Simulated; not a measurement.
DFT, PBE, plane waves, the program's default PAW files: diamond-structure Si with 1 P on Si sites, atoms displaced (Si63P), unrelaxed at the host's lattice constant, 64 atoms. Basis and mesh were picked for this test and aren't claimed converged.

Input:
```yaml
crystal:
  lattice:
    - [10.862, 0.0, 0.0]
    - [0.0, 10.862, 0.0]
    - [0.0, 0.0, 10.862]
  atoms:
    - { symbol: Si, position: [0.001389, 0.996375, 0.000039] }
    - { symbol: Si, position: [0.129303, 0.12369, 0.129899] }
    - { symbol: Si, position: [0.997929, 0.247701, 0.251185] }
    - { symbol: Si, position: [0.125008, 0.375147, 0.37695] }
    - { symbol: Si, position: [0.249867, 0.003965, 0.249356] }
    - { symbol: Si, position: [0.374248, 0.126805, 0.376184] }
    - { symbol: Si, position: [0.246493, 0.251766, 0.998593] }
... (54 lines of coordinates left out) ...
    - { symbol: Si, position: [0.747269, 0.753144, 0.49751] }
    - { symbol: Si, position: [0.874036, 0.876508, 0.626731] }
    - { symbol: P, position: [0.375747, 0.374766, 0.119023] }
kpoints:
  mp_grid: { grid: [2, 2, 2] }
hamiltonian:
  xc: pbe
  pseudopotentials: { kind: paw }
scf:
  occupations: { method: gaussian, width: 0.05 }
  mixing: { algorithm: anderson, ndim: 1 }
output:
  forces: true
```

```bash
OMP_NUM_THREADS=32 DFT_TIMINGS=1 dft run --backend cpu --threads 32 --max-ram 200GiB --events-out run.ndjson --runs-dir run.runs --progress --plain run.yaml
```

The program reports k-points after symmetry: 8, bands at the start: 193, electrons: 257, plane waves at Γ: 25173, cutoff (eV): 420, FFT grid: 75×75×75, symmetry operations: 1.

It runs on a single node (Arm Neoverse V2, 96 cores on 1 socket, no SMT, 1 L3 cache group; 94 cores' worth of CPU time may be used).

On 32 threads this takes 7.0 s. Times are wall-clock medians of two to five runs, from launch to exit, with nothing else on the machine. Processes are pinned to neighbouring cores unless said otherwise. The build: release build for Arm (Neoverse V2), one process with threads; another build can shift the numbers. Scratch files lie in a memory file system.

Q: What should be changed to get the same answer (within 1.0 meV/atom in energy, 10 meV/Å in forces (largest component)) sooner? Keep to 32 cores.

A: One answer among several that fit: going from scf.mixing.ndim = 1 to scf.mixing.ndim = 4, one of the fastest of the measured ones that keep the result.

```diff
-  mixing: { algorithm: anderson, ndim: 1 }
+  mixing: { algorithm: anderson, ndim: 4 }
```

Time: 7.0 s to 4.8 s (1.5× as fast). The largest move is in band solves (diag): 5.5 s to 3.7 s. The band solves carry the change: the iterations make 30952 against 23361 applications of H to a band, at 0.18 against 0.16 ms of diag time each. SCF iterations go from 17 to 7; applications of H to a band go from 31336 to 23745. These two results differ by: energy under 0.001 meV/atom, forces (largest component) 0.050 meV/Å. Others tried (where no algorithm is named, scf.mixing.algorithm is not set either, in place of anderson): scf.mixing.preconditioner = local_kerker, scf.mixing.ndim = not set (4.6 s); scf.mixing.preconditioner = kerker_dos, scf.mixing.ndim = not set (4.7 s); scf.mixing.algorithm = broyden, scf.mixing.beta = 0.7, scf.mixing.ndim = not set (4.7 s); scf.mixing.preconditioner = kerker, scf.mixing.algorithm = broyden, scf.mixing.q_tf = 1.5 1/Å, scf.mixing.ndim = not set (4.7 s); scf.mixing.algorithm = broyden, scf.mixing.beta = 1, scf.mixing.ndim = not set (4.7 s); scf.mixing.algorithm = anderson, scf.mixing.ndim = not set (4.8 s); scf.mixing.preconditioner = kerker, scf.mixing.ndim = not set (4.9 s); scf.mixing.ndim = not set (4.9 s); scf.mixing.algorithm = anderson, scf.mixing.ndim = 16 (4.9 s); scf.mixing.algorithm = broyden, scf.mixing.ndim = not set (4.9 s); scf.mixing.algorithm = msr1, scf.mixing.ndim = not set (4.9 s); scf.mixing.preconditioner = kerker, scf.mixing.algorithm = broyden, scf.mixing.ndim = not set (4.9 s); scf.mixing.ndim = 16 (4.9 s); scf.mixing.preconditioner = kerker, scf.mixing.algorithm = broyden, scf.mixing.q_tf = 0.5 1/Å, scf.mixing.ndim = not set (4.9 s); scf.mixing.ndim = 4 (4.9 s); scf.mixing.preconditioner = ldos, scf.mixing.ndim = not set (5.0 s); scf.mixing.preconditioner = resta, scf.mixing.ndim = not set (5.5 s); scf.mixing.preconditioner = none, scf.mixing.ndim = not set (5.5 s); scf.mixing.algorithm = broyden, scf.mixing.beta = 0.3, scf.mixing.ndim = not set (5.6 s); scf.mixing.preconditioner = none, scf.mixing.algorithm = broyden, scf.mixing.ndim = not set (5.8 s); scf.mixing.algorithm = broyden, scf.mixing.beta = 0.1, scf.mixing.ndim = not set (6.0 s).
